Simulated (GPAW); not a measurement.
## Convergence study of the plane-wave cutoff for LuP (I4mm, 2 atoms in the cell)

```
CELL_PARAMETERS angstrom
      0.00000     2.74805     2.74805
      2.74805     0.00000     2.74805
      2.74805     2.74805     0.00000
ATOMIC_POSITIONS crystal
  Lu 0.00910 0.00910 0.99090
  P  0.50000 0.50000 0.50000
```

Method of the run: LDA (Perdew-Wang 92), GPAW PAW datasets LDA (gpaw-data 1.0.1) (plane waves; GPAW).

Base settings: mode = pw; ecut = 850 eV; xc = LDA; kpts = 4 4 4; mesh shift (steps) = 0 0 0; occupations.name = fermi-dirac; occupations.width = 0.1 eV; nbands = -6; convergence.density = 1e-05 e/electron; symmetry.symmorphic = false.

The second cell is the first with its lattice scaled by 0.98.

The mesh stays at the base's, so the ladder's end is converged at best in this setting alone.

Only quantities that move along the ladder and can be compared are tabulated.

The count of work is k-points × plane waves × bands × iterations; it is no time. Core times come from one kind of shared machine, to one figure; runs under 30 s give none.

The starting cell comes from a database of computed structures (which also holds hypothetical and non-ambient phases and stackings), without a prior relaxation at this level. Its lattice was rescaled by up to half a per cent. One atom was moved a little off its site on purpose. In the base run, with a pressure of about -5 GPa the cell is away from its equilibrium volume at this level. The run gives no clean gap (levels at the Fermi energy touch, overlap or are partly filled at this smearing), which alone does not show that the compound is a metal. Without a gap this mesh is coarse (it stands for a supercell whose shortest vector is 16 Å).

Steps (ecut): 300 eV; 340 eV; 380 eV; 425 eV; 470 eV; 510 eV; 595 eV; 680 eV; 765 eV; 850 eV; 935 eV; 1020 eV; 1150 eV; 1275 eV; 1490 eV; 1700 eV; 2040 eV.

Question: What is the coarsest ecut that holds the energy of the compressed cell less the first within 2 meV/atom of the last step, with all finer ones?

Answer: 340 eV, at 0.070 of the last step's count of work; the step before is off by 2.9 meV/atom.

Question: What is the coarsest ecut that holds the pressure within 0.05 GPa of the last step, with all finer ones?

Answer: 1150 eV, at 0.45 of the last step's count of work; the step before is off by 0.10 GPa.

Question: What is the coarsest ecut that holds the free energy within 5 meV/atom of the last step, with all finer ones?

Answer: 850 eV, at 0.26 of the last step's count of work and about 0.4 of the last step's time; the step before is off by 6.2 meV/atom.

```tsv
ecut	free energy less the last step's (meV/atom)	energy of the compressed cell less the first (meV/atom)	pressure (GPa)	count of work / last	core time / last (rough)
300 eV	202.27	-16.29	-6.07	0.061	–
340 eV	163.90	-13.91	-6.57	0.070	–
380 eV	118.11	-14.00	-7.06	0.075	–
425 eV	68.10	-13.74	-6.67	0.095	–
470 eV	36.50	-12.98	-5.68	0.11	–
510 eV	25.12	-13.56	-4.97	0.12	–
595 eV	20.53	-13.63	-4.73	0.15	–
680 eV	13.10	-13.39	-4.94	0.18	–
765 eV	6.24	-13.45	-4.74	0.22	–
850 eV	4.57	-13.41	-4.58	0.26	0.4
935 eV	4.03	-13.39	-4.62	0.28	–
1020 eV	2.65	-13.37	-4.65	0.39	0.4
1150 eV	1.28	-13.38	-4.58	0.45	–
1275 eV	1.13	-13.38	-4.57	0.52	0.6
1490 eV	0.41	-13.37	-4.58	0.66	0.5
1700 eV	0.28	-13.37	-4.56	0.80	0.6
2040 eV	0.00	-13.37	-4.56	1.0	1
```

The energy difference between the two cells stays within 1 meV/atom of the last step's from 340 eV on, the total only from 1490 eV on: much of the error is common to both cells and cancels.

Two neighbours can agree and both be off: 850 eV and 935 eV differ by 0.53 meV/atom in the free energy, yet lie 4.57 and 4.03 meV/atom from the last step.

At the lowest cutoff the pressure lies 1.5 GPa under the last step's, the usual sign of Pulay stress in an incomplete plane-wave basis.
